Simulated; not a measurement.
Take ZnSe in the zinc blende structure (space group F-43m, No. 216; a = 5.634 Å) as the base.

Now apply this change: full substitution Zn → Mg, then cell and atoms are relaxed.

Levels (PAW, earlier PAW set): PBEsol (420 eV, without spin-orbit coupling); r2SCAN (500 eV, scalar-relativistic without spin-orbit coupling); HSE06 (420 eV, no spin-orbit coupling); PBEsol+SOC (420 eV, with spin-orbit coupling); HSE06+SOC (420 eV, with spin-orbit coupling).

One geometry, relaxed with PBEsol, under each level:

Notes on the quantities. hole mass: degenerate bands, along [100].

The valence-band top lists the three highest levels at Γ (Kramers pairs under SOC), from the VBM.

```json
[
 {"level": "PBEsol", "band gap": "2.52 eV", "lowest conduction level above the VBM at special points": "Γ 2.52 eV; X 3.29 eV; L 4.15 eV; U 4.19 eV", "valence-band top at Γ": "0.00, 0.00, 0.00 eV", "electron mass": "0.18 mₑ (at Γ)", "hole mass": "0.22, 1.2, 1.2 mₑ (at Γ)", "pressure": "0.00 GPa"},
 {"level": "r2SCAN", "band gap": "…", "lowest conduction level above the VBM at special points": "…", "valence-band top at Γ": "–", "electron mass": "…", "hole mass": "…", "pressure": "…"},
 {"level": "HSE06", "band gap": "3.64 eV", "lowest conduction level above the VBM at special points": "Γ 3.64 eV; X 4.30 eV; L 5.26 eV", "valence-band top at Γ": "–", "electron mass": "–", "hole mass": "–", "pressure": "–"},
 {"level": "PBEsol+SOC", "band gap": "2.39 eV", "lowest conduction level above the VBM at special points": "Γ 2.39 eV; X 3.16 eV; L 4.02 eV; U 4.05 eV", "valence-band top at Γ": "0.00, 0.00, -0.39 eV", "electron mass": "0.18 mₑ (at Γ)", "hole mass": "0.29, 1.2 mₑ (at Γ)", "pressure": "0.00 GPa"},
 {"level": "HSE06+SOC", "band gap": "3.51 eV", "lowest conduction level above the VBM at special points": "Γ 3.51 eV; X 4.17 eV; L 5.13 eV", "valence-band top at Γ": "0.00, 0.00, -0.42 eV", "electron mass": "–", "hole mass": "–", "pressure": "–"}
]
```

Give the withheld r2SCAN results.


- r2SCAN, band gap: 3.36 eV
- r2SCAN, lowest conduction level above the VBM at special points: Γ 3.36 eV; X 3.89 eV; L 4.94 eV; U 4.81 eV
- r2SCAN, electron mass: 0.21 mₑ (at Γ)
- r2SCAN, hole mass: 0.27, 1.2, 1.2 mₑ (at Γ)
- r2SCAN, pressure: 0.28 GPa

Single points use the geometry relaxed with PBEsol. Their cutoffs differ, which shifts pressures a little. The spin-orbit shifts are approximate. Masses are band curvatures over ±0.01 Å⁻¹ around the edge. No phonon test of stability was made. For MgSe in this form, whether it has been made was not checked. This is not the structure that MgSe has at room temperature and ambient pressure.
